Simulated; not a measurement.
# BaTiO3 under a change: biaxial strain −2.50 %, plane normal [111], relaxed out of plane

Consider BaTiO₃ in the cubic perovskite structure (space group Pm-3m, No. 221; a = 4.019 Å). Axes: x, y, z lie along the cube axes.

The change: biaxial strain −2.50 %, plane normal [111], relaxed out of plane (Cartesian); in-plane vectors clamped, the third vector and the atoms free.

Level of theory: plane-wave PAW DFT at the PBE level (unnamed code 420 eV), scalar-relativistic without spin-orbit coupling. Settings: 8×8×8 k-points, 0.05 eV Fermi–Dirac smearing.

```csv
quantity,base,changed,shift
volume per atom,12.99 Å³,12.52 Å³,-0.47 Å³
space group,Pm-3m (No. 221),R-3m (No. 166),–
shortest interatomic distance,201.0 pm,198.6 pm,-2.4 pm
energy relative to the base (free energy F),0 meV/atom,+19 meV/atom,+19 meV/atom
"pressure (mean of the normal stresses, compression positive)",0.00 GPa,6.63 GPa,+6.63 GPa
band gap,1.78 eV,1.77 eV,-0.016 eV
gap character,–,"indirect, T → Γ",–
smallest direct gap,1.90 eV,1.79 eV,-0.11 eV
out-of-plane strain,–,+1.39 %,–
ratio −ε⊥/ε∥,–,0.56,–
mean in-plane stress (compression positive),–,+9.9 GPa,–
```

Final structure (turned so that z lies along the plane normal):

```
CELL_PARAMETERS angstrom
      5.54196     0.00000     0.00000
      2.77098     4.79948     0.00000
      2.77098    -1.59983     2.35279
ATOMIC_POSITIONS crystal
  Ba 0.00000 0.00000 0.00000
  Ti 0.00000 0.50000 0.50000
  O  0.50000 0.00000 0.00000
  O  0.00000 0.50000 0.00000
  O  0.50000 0.50000 0.00000
```

Cost of the whole job for the changed cell (relaxation, final SCF and bands): around 60 core-seconds (rough).

No phonon test of stability was made. The final runs are not spin-polarised. Many cubic perovskites are stable only at high temperature; tilts and polar distortions were not tested. This is not the structure that BaTiO3 has at room temperature and ambient pressure. Labels are those of the standard path for the cell's own space group.
